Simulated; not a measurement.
Mn$_{3}$Sn (space group P6_3/mmc, No. 194; ferromagnetic)

```cif
data_Mn6Sn2
_chemical_formula_sum 'Mn6 Sn2'
_space_group_name_H-M_alt 'P63/mmc'
_space_group_IT_number 194
_space_group_name_Hall '-P 6c 2c'
_cell_length_a 5.36665
_cell_length_b 5.36665
_cell_length_c 4.24551
_cell_angle_alpha 90.000
_cell_angle_beta 90.000
_cell_angle_gamma 120.000
loop_
_atom_site_label
_atom_site_type_symbol
_atom_site_symmetry_multiplicity
_atom_site_Wyckoff_symbol
_atom_site_fract_x
_atom_site_fract_y
_atom_site_fract_z
_atom_site_occupancy
Mn1 Mn 6 h 0.30162 0.15081 0.25000 1
Sn1 Sn 2 c 0.33333 0.66667 0.25000 1
```

The values are results of PBEsol (PAW, spin-orbit coupling left out), not measurements. Γ-centred 10×10×11 mesh, Fermi–Dirac width 0.05 eV.

The volume per atom comes out as 13.24 Å³. The density comes out as 8.89 g/cm³ and the band gap comes out as zero. The moments were started ferromagnetic and stayed so; the total energy comes out as -4388.880 eV/atom (σ→0; compares only within this code and set-up).

Real Mn$_{3}$Sn is a non-collinear triangular antiferromagnet, an order not run here, so the cell, volume and density are those of a hypothetical ferromagnetic state. Each relaxation kept the symmetry of its starting cell; stability was not tested.
